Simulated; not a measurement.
The parent structure is Rh in the fcc (Cu type) structure (space group Fm-3m, No. 225; a = 3.832 Å; relaxed with 0.1 eV smearing). Axes: x, y, z lie along the cube axes.

Structures relaxed with PBE, PAW, 420 eV (spin-orbit coupling left out), earlier PAW set.

Base:

Simulated powder pattern, Co Kα, λ = 1.79026 Å (kinematic, ideal powder, no thermal factors, no anomalous dispersion; the 10 strongest lines at most, above 2 %, up to 2θ = 90°):

```
2θ (°)  I/Imax (%)    hkl
------  ----------  -----
47.73          100  (111)
55.70           47  (200)
82.70           30  (220)
```

After one change:

Simulated powder pattern, Co Kα, λ = 1.79026 Å (kinematic, ideal powder, no thermal factors, no anomalous dispersion; the 10 strongest lines at most, above 2 %, up to 2θ = 90°):

| 2θ (°) | I/Imax (%) |
|---|---|
| 47.95 | 100 |
| 55.10 | 16 |
| 56.39 | 31 |
| 82.78 | 21 |
| 83.86 | 10.0 |

Task: Name the change that was made.
(A) uniaxial strain ε_xx = −1.92 %
(B) biaxial strain −1.13 %, plane normal [001], relaxed out of plane
(C) biaxial strain +4.57 %, plane normal [111], relaxed out of plane
(D) strain tensor (xx, yy, zz, yz, xz, xy) = (+0.76, −0.76, −0.28, −0.69, +0.25, +0.60) %

Result: B, biaxial strain −1.13 %, plane normal [001], relaxed out of plane. Its volume per atom is 13.89 Å³ against 14.07 Å³, and its space group is I4/mmm (No. 139).

Whether these cells are dynamically stable was not tested. The final runs are not spin-polarised. Rh lies near a magnetic instability that expansion can trigger; it was not tested.
